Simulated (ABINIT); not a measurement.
# Several settings converged on InN (R3m, 2 atoms in the cell)

```
InN
1.0
    0.00000     2.47755     2.47755
    2.47755     0.00000     2.47755
    2.47755     2.47755     0.00000
In N
1 1
Cartesian
  0.02887   0.02887   0.02887
  1.23877   1.23877   1.23877
```

Base method: LDA (PW92), PAW (JTH v2.0 LDA PAW) (plane waves; ABINIT 10.0.3).

Base settings: pseudos = [In.LDA_PW-JTH.xml, N.LDA_PW-JTH.xml]; ecut = 26 Ha; pawecutdg = 52 Ha; pawxcdev = 0; ixc = 7; occopt = 3; tsmear = 0.02 eV; ngkpt = 3 3 3; nshiftk = 1; shiftk = 0 0 0.

The count of work is k-points × plane waves × bands × iterations; it is no time. 

**The cutoff for other potential files**

Level: DFT, LDA (PW92), plane waves, norm-conserving pseudopotentials (PseudoDojo nc-sr-04 LDA standard).

In this ladder: pseudos = [In.upf, N.upf]; pawecutdg = default; pawxcdev = default; potentials = PseudoDojo nc-sr-04 LDA standard.

The second cell is the first with its lattice scaled by 0.98.

The mesh stays at the base's, so the ladder's end is converged at best in this setting alone.

Only quantities that move along the ladder and can be compared are tabulated.

| ecut | free energy less the last step's (meV/atom) | energy of the compressed cell less the first (meV/atom) | pressure (GPa) | largest difference of a force vector from the last step's (eV/Å) | count of work / last |
|---|---|---|---|---|---|
| 19 Ha | 4926.99 | 288.33 | -233.66 | 0.034 | 0.11 |
| 23 Ha | 1124.44 | 29.20 | -74.77 | 0.029 | 0.14 |
| 29 Ha | 76.69 | 20.26 | -7.51 | 0.006 | 0.20 |
| 36 Ha | 3.15 | 24.62 | -0.53 | 0.000 | 0.28 |
| 42 Ha | 0.54 | 24.92 | -0.19 | 0.000 | 0.39 |
| 50 Ha | 0.37 | 24.92 | -0.20 | 0.000 | 0.46 |
| 63 Ha | 0.18 | 24.92 | -0.18 | 0.000 | 0.65 |
| 84 Ha | 0.00 | 24.92 | -0.18 | 0.000 | 1.0 |

Coarsest ecut that holds the pressure within 0.05 GPa of the last step, with all finer ones: 42 Ha, at 0.39 of the last step's count of work; the step before is off by 0.34 GPa.

Coarsest ecut that holds the forces within 0.02 eV/Å of the last step, with all finer ones: 29 Ha, at 0.20 of the last step's count of work; the step before is off by 0.029 eV/Å.

Coarsest ecut that holds the energy of the compressed cell less the first within 1 meV/atom of the last step, with all finer ones: 36 Ha, at 0.28 of the last step's count of work; the step before is off by 4.7 meV/atom.

The energy difference between the two cells stays within 1 meV/atom of the last step's from 36 Ha on, the total only from 42 Ha on: much of the error is common to both cells and cancels.

At the lowest cutoff the pressure lies 233 GPa under the last step's, the usual sign of Pulay stress in an incomplete plane-wave basis.

**The density cutoff**

The second cell is the first with its lattice scaled by 0.98.

The mesh stays at the base's, so the ladder's end is converged at best in this setting alone.

Only quantities that move along the ladder and can be compared are tabulated.

| pawecutdg | energy of the compressed cell less the first (meV/atom) | pressure (GPa) |
|---|---|---|
| 26 Ha | 25.81 | -0.73 |
| 32.5 Ha | 25.38 | -0.72 |
| 39 Ha | 25.62 | -0.65 |
| 52 Ha | 25.47 | -0.68 |
| 65 Ha | 25.43 | -0.68 |
| 104 Ha | 25.49 | -0.69 |

Coarsest pawecutdg that holds the energy of the compressed cell less the first within 0.2 meV/atom of the last step, with all finer ones: 32.5 Ha; the step before is off by 0.33 meV/atom.

On the base run: the starting cell has typed, rounded lattice constants, without a prior relaxation at this level. Its lattice was rescaled by up to half a per cent. One atom was moved a little off its site on purpose. The run gives no clean gap (levels at the Fermi energy touch, overlap or are partly filled at this smearing), which alone does not show that the compound is a metal. Without a gap this mesh is coarse (it stands for a supercell whose shortest vector is 11 Å).
